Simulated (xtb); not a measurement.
xtb 6.7.1, GFN2-xTB: Ni(acac)(nacnac)(tmeda), charge 0, multiplicity 3, 61 atoms. The geometry is a generated start, not checked to be a minimum at this level.

method: GFN2-xTB
--acc: 1 (default)
--etemp (K): 300 (default)
detailed input (--input): none: ANC optimiser, Lindh (1995) Hessian, microcycle=20, maxdispl=1.0, hlow=0.01 (default)
basis functions: 142
valence electrons: 150

Charge 0 and multiplicity 3 are set for this test and not shown to be the ground state. GFN-xTB has no spin term: --uhf 2 sets the occupations alone.

The structure is relaxed from this start with --opt LEVEL for the levels crude, sloppy, loose, lax, normal, tight, vtight, extreme, once each. Up to the end of the extreme run atoms move by at most 2.0 Å along an axis.

Question: Choose the cheapest level whose final energy lies within 20 meV of that of extreme.

Answer: normal: 68 cycles against 500, ending 9.0 meV above.

```json
[
 {"level": "crude", "cycles": "1", "energy above the extreme run (meV)": "61", "gradient norm (eV/Å)": "0.13"},
 {"level": "sloppy", "cycles": "1", "energy above the extreme run (meV)": "61", "gradient norm (eV/Å)": "0.13"},
 {"level": "loose", "cycles": "1", "energy above the extreme run (meV)": "61", "gradient norm (eV/Å)": "0.13"},
 {"level": "lax", "cycles": "4", "energy above the extreme run (meV)": "59", "gradient norm (eV/Å)": "0.10"},
 {"level": "normal", "cycles": "68", "energy above the extreme run (meV)": "9.0", "gradient norm (eV/Å)": "0.019"},
 {"level": "tight", "cycles": "122", "energy above the extreme run (meV)": "5.2", "gradient norm (eV/Å)": "0.013"},
 {"level": "vtight", "cycles": "152", "energy above the extreme run (meV)": "4.1", "gradient norm (eV/Å)": "0.012"},
 {"level": "extreme", "cycles": "500", "energy above the extreme run (meV)": "—", "gradient norm (eV/Å)": "0.0080"}
]
```
